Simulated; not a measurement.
# Carrier properties of SiC under load (space group F-43m)

Here is the system:

```xyz
2
Lattice="0.0000 2.1002 2.1002 2.1002 0.0000 2.1002 2.1002 2.1002 0.0000" Properties=species:S:1:pos:R:3 pbc="T T T"
Si     0.0000     0.0000     0.0000
C      1.0501     1.0501     1.0501
```

Method: r2SCAN with spin-orbit coupling, rigid bands (plane waves, PAW). Condition of this run: hydrostatic pressure of 30 GPa (compression positive) (the target of the relaxation). Geometry: cell and atoms relaxed with PBEsol, then loaded as said.

```json
{
 "band_gap": "1.63 eV",
 "electron conductivity mass (300 K, dilute)": "0.29 mₑ",
 "hole conductivity mass (300 K, dilute)": "0.70 mₑ",
 "effective density of states N_c (300 K)": "1.3e19 cm⁻³",
 "effective density of states N_v (300 K)": "1.7e20 cm⁻³",
 "density_of_states_mass_electrons": "0.65 mₑ",
 "density_of_states_mass_holes": "3.5 mₑ",
 "Seebeck coefficient, n-type 1e19 cm⁻³, 300 K": "-244 μV/K",
 "best n-type power factor at 300 K for τ = 10 fs (best axis; densities from 1e16 to 1e21 cm⁻³ tried, whether or not they can be reached)": "7.5 μW/(cm·K²) at 3e19 cm⁻³",
 "Seebeck coefficient, p-type 1e19 cm⁻³, 300 K": "454 μV/K",
 "best p-type power factor at 300 K for τ = 10 fs (best axis; densities from 1e16 to 1e21 cm⁻³ tried, whether or not they can be reached)": "34 μW/(cm·K²) at 3e20 cm⁻³"
}
```

Rigid bands; masses and Seebeck coefficients take one relaxation time τ for all states and one kind of carrier; polarons and phonon drag are left out. Geometry: cell and atoms relaxed with PBEsol.
